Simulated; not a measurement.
# Unnamed-code run on LaCu₂ (P6/mmm, 3 atoms in the cell): self-consistent single point

Method: LDA (PW92), PAW files made with PBE (plane waves; the unnamed code).

Input as run:

Unnamed-code input:
```yaml
crystal:
  lattice:
    - [4.300290, 0.000000, 0.000000]
    - [-2.150145, 3.724160, 0.000000]
    - [0.000000, 0.000000, 3.850960]
  atoms:
    - { symbol: La, position: [0.000000, 0.000000, 0.000000] }
    - { symbol: Cu, position: [0.333333, 0.666667, 0.500000] }
    - { symbol: Cu, position: [0.666667, 0.333333, 0.500000] }
kpoints:
  mp_grid: { grid: [9, 9, 9] }
hamiltonian:
  xc: lda
  pseudopotentials: { paw: { folder: ./paw }, kind: paw }
scf:
  occupations: { method: fermi_dirac, width: 0.05 }
output:
  forces: true
  eigenvalues: true
  stress: true
```

Output (repeated stretches shortened):

```
WARN the atoms were moved onto the symmetric positions of the space group found under crystal.symmetry.tolerance 1.0e-5 (fractional …
WARN basis.ecutwfc = 420 eV, the default
WARN dft: RAYON_NUM_THREADS=1 ignored (pool sized by the plan → 1); use --threads N
Pseudopotentials: kind: paw
Pseudopotential: La, paw, valence charge 11
Pseudopotential: Cu, paw, valence charge 19
Crystal: 3 atoms, lattice volume = 61.673 Å³
Basis set: ecut = 420 eV, 1195 PW (Γ)
Bands: 30, of which v1, the nominal top of the filled ones, is band 25 counted from 1 (24 counted from 0)
Symmetry: 24 space group operations
Space group: P6/mmm (ITA 191), of the structure as read, at distance tolerance 4.0e-5 Å
k-points: 60 of 729
PAW frozen core: La, regenerated for the run's functional, and the local potential with it
PAW frozen core: Cu, regenerated for the run's functional, and the local potential with it
Initial density: superposition of atomic densities (chi_scale 0.1, normalization cell, long waves kept (reshape's long-wave potential 0.00 eV rms))
Initial wavefunctions: pseudopotential atomic-orbital guess
Eigensolver: davidson
Functional: x = slater, c = lda
SCF iter   1: F=—  HF=-19212.324281 eV  |F-HF|=—  |Δ(HF+E_count)|=         —  Δρ=1.57e0  dr2=1.65e3  ethr=3.10e-3  ⟨swp⟩=3.9  Hψ=5886  notcnv=0
all-band conjugate gradients solve this SCF's bands
preconditioner: auto → Kerker (q_TF=auto, 2.626 Å⁻¹)
SCF iter   2: F=—  HF=-19192.226745 eV  |F-HF|=—  |Δ(HF+E_count)|=    2.01e1  Δρ=3.48e-1  dr2=9.57e1  ethr=3.10e-3  ⟨swp⟩=5.0  Hψ=13066  notcnv=0
automatic band count: the SCF goes on with 35 bands, as 30 were too few: the levels above may hold too much charge
SCF iter   3: F=—  HF=-19190.284510 eV  |F-HF|=—  |Δ(HF+E_count)|=    1.94e0  Δρ=2.65e-1  dr2=5.41e1  ethr=3.10e-3  ⟨swp⟩=2.7  Hψ=4349  notcnv=0  defer=6
SCF iter   4: F=—  HF=-19189.479773 eV  |F-HF|=—  |Δ(HF+E_count)|=   8.05e-1  Δρ=1.69e-1  dr2=2.13e1  ethr=3.10e-3  ⟨swp⟩=2.9  Hψ=3835  notcnv=0  defer=6
SCF iter   5: F=—  HF=-19188.834893 eV  |F-HF|=—  |Δ(HF+E_count)|=   6.45e-1  Δρ=8.48e-2  dr2=5.75e0  ethr=3.10e-3  ⟨swp⟩=2.0  Hψ=2942  notcnv=0  defer=1
SCF iter   6: F=—  HF=-19188.560310 eV  |F-HF|=—  |Δ(HF+E_count)|=   2.75e-1  Δρ=5.55e-2  dr2=2.67e0  ethr=3.10e-3  ⟨swp⟩=2.0  Hψ=2677  notcnv=0  defer=1
SCF iter   7: F=—  HF=-19188.366455 eV  |F-HF|=—  |Δ(HF+E_count)|=   1.94e-1  Δρ=3.74e-2  dr2=1.11e0  ethr=3.10e-3  ⟨swp⟩=2.0  Hψ=2897  notcnv=0
SCF iter   8: F=—  HF=-19188.210694 eV  |F-HF|=—  |Δ(HF+E_count)|=   1.56e-1  Δρ=1.98e-2  dr2=2.74e-1  ethr=2.26e-3  ⟨swp⟩=2.5  Hψ=2734  notcnv=0  defer=1
SCF iter   9: F=—  HF=-19188.180226 eV  |F-HF|=—  |Δ(HF+E_count)|=   3.05e-2  Δρ=1.47e-2  dr2=1.37e-1  ethr=5.59e-4  ⟨swp⟩=2.5  Hψ=2802  notcnv=0  defer=2
SCF iter  10: F=—  HF=-19188.157141 eV  |F-HF|=—  |Δ(HF+E_count)|=   2.31e-2  Δρ=6.86e-3  dr2=3.35e-2  ethr=2.81e-4  ⟨swp⟩=2.4  Hψ=2755  notcnv=0  defer=3
SCF iter  11: F=—  HF=-19188.150360 eV  |F-HF|=—  |Δ(HF+E_count)|=   6.78e-3  Δρ=3.64e-3  dr2=9.43e-3  ethr=6.83e-5  ⟨swp⟩=2.1  Hψ=2848  notcnv=0  defer=25
SCF iter  12: F=—  HF=-19188.148224 eV  |F-HF|=—  |Δ(HF+E_count)|=   2.14e-3  Δρ=2.11e-3  dr2=3.07e-3  ethr=1.93e-5  ⟨swp⟩=2.0  Hψ=2682  notcnv=0  defer=33
SCF iter  13: F=—  HF=-19188.147007 eV  |F-HF|=—  |Δ(HF+E_count)|=   1.22e-3  Δρ=2.17e-4  dr2=1.63e-5  ethr=6.26e-6  ⟨swp⟩=2.1  Hψ=3659  notcnv=0  defer=34
SCF iter  14: F=—  HF=-19188.147009 eV  |F-HF|=—  |Δ(HF+E_count)|=   2.50e-6  Δρ=1.02e-4  dr2=8.53e-6  ethr=3.32e-8  ⟨swp⟩=2.6  Hψ=3410  notcnv=0  defer=36
SCF iter  15: F=—  HF=-19188.147008 eV  |F-HF|=—  |Δ(HF+E_count)|=   1.35e-6  Δρ=3.61e-5  dr2=9.19e-7  ethr=1.74e-8  ⟨swp⟩=2.1  Hψ=2655  notcnv=0  defer=36
SCF iter  16: F=-19188.147008 eV  HF=-19188.147008 eV  |F-HF|=1.30e-8  |Δ(HF+E_count)|=   3.38e-7  Δρ=5.66e-6  dr2=1.92e-8  ethr=2.04e-10  ⟨swp⟩=5.6  Hψ=10008  notcnv=0
SCF 1 converged in 16 iterations: F = -19188.147008 eV  dr2 = 1.92e-8
SCF converged after 16 iterations
Free energy (F): -19188.147008 eV
Harris-Foulkes:  -19188.147008 eV  (|F-HF|=1.30e-8)
Internal energy: -19188.129825 eV  (E = F + TS)
E sigma→0 (E₀):  -19188.138416 eV
Entropy (-TS):   -0.017182 eV (-5.727 meV/atom)
Fermi energy:    12.527510 eV
--- Per-component energies (eV) ---
  E_band       = -910.400013
  E_kinetic    = 714.144442
  E_local      = -11887.044947  (includes V_loc(G=0)·N_el)
  E_nonlocal   = 1879.091301
  E_hartree    = 5138.875939
  E_xc         = -278.745783
  E_vxc        = -322.233012  (∫ρ·V_xc dr)
  E_paw        = -8740.087913  (= ΣΔE_a)
  E_vpaw       = -1572.102845  (= ΣTr[D̂ρ^β])
  E_aug_tail   = 0.001859  (compensation charges beyond the density's cutoff)
  E_ewald      = -6015.585872
  E_core_change = 1.221148  (= ΣΔE_core)
  E_smearing   = -0.017182  (= −TS)
  E_closure    = -0.000000  (closes the sum)
  Σ components = -19188.147008   (vs F -19188.147008, Δ=0.00e0)
--- Forces (eV/Å), atoms counted from 1 ---
  atom   1  La     0.00000000    -0.00000000     0.00000000
   [... zero for the other atoms too ...]
  max |Σ_I F_I| component: 2.10e-30 eV/Å
--- Stress (GPa, compression-positive) ---
       -5.681415      -0.000000      -0.000000
       -0.000000      -5.681415       0.000000
       -0.000000       0.000000      -4.678318
  P = ⅓ Tr σ = -5.3470 GPa (-53.470 kbar)
  The stress holds the Pulay correction. Without it, at fixed plane waves, as pw.x and ABINIT print it: P = -5.3862 GPa
--- Band table (eV; the first three rows and the last of 60) ---
  k-point 0: bands = ["-99.4878", "-99.4767", "-57.3122", "-57.3122", "-57.3119", "-57.3013", "-57.2579", "-57.2579", "-20.1577", "-3.6811", "-3.6811", "-3.5765", "6.0222", "8.5738", "9.1831", "9.1831", "9.2275", "9.2275", "9.4076", "9.4076", [...]
  k-point 1: bands = ["-99.4878", "-99.4767", "-57.3122", "-57.3122", "-57.3119", "-57.3013", "-57.2579", "-57.2579", "-20.1516", "-3.6723", "-3.6723", "-3.6693", "6.2134", "8.6306", "9.1134", "9.1134", "9.2612", "9.2612", "9.3443", "9.3443", [...]
  k-point 2: bands = ["-99.4878", "-99.4768", "-57.3122", "-57.3122", "-57.3120", "-57.3014", "-57.2579", "-57.2579", "-20.1360", "-3.8935", "-3.6498", "-3.6498", "6.7272", "8.7812", "9.0039", "9.0039", "9.2091", "9.2091", "9.2857", "9.2857", [...]
  k-point 59: bands = ["-99.4823", "-99.4823", "-57.3176", "-57.3068", "-57.3068", "-57.2851", "-57.2851", "-57.2526", "-20.0786", "-4.1547", "-3.8562", "-3.8562", "8.4331", "8.4331", "8.7202", "8.8512", "9.4870", "9.4870", "9.7976", "9.7976", [...]
```

The run converged in 16 iterations.

The starting cell comes from a database of computed structures (which also holds hypothetical and non-ambient phases and stackings), without a prior relaxation at this level. Spin polarisation is off. With a pressure of about -5 GPa the cell is away from its equilibrium volume at this level. The unnamed code's pressure includes its estimate of the finite-basis (Pulay) stress.
